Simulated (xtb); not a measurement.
xtb 6.7.1, GFN1-xTB: Zn(Cl)(fmdH)(tmeda) (C[N]1(C)CC[N](C)(C)->[Zn]<-12([Cl])[NH]C=[NH]->2), 32 atoms. The geometry is a generated start, not checked to be a minimum at this level.

```yaml
run_flags: --grad
method: GFN1-xTB
"--acc": 1 (default)
"--etemp (K)": 300 (default)
basis_functions: 96
valence_electrons: 76
```

Charge 0 and multiplicity 1 are set for this test and not shown to be the ground state.

One run each on 1 thread. Values of broydamp tried: 0.02, 0.05, 0.1, 0.2, 0.4 (default), 0.6, 0.8, 1.

Question: Which value of broydamp needs the fewest SCC iterations, and what happens away from it?

Answer: Fewest SCC iterations, within one of each other: 0.4 (default) with 10, 0.6 with 11, 0.8 with 11. The count rises to 18 at 0.02. All converge to one solution.

```tsv
broydamp	SCC iterations	end
0.02	18	same solution
0.05	17	same solution
0.1	14	same solution
0.2	12	same solution
0.4 (default)	10	same solution
0.6	11	same solution
0.8	11	same solution
1	13	same solution
```
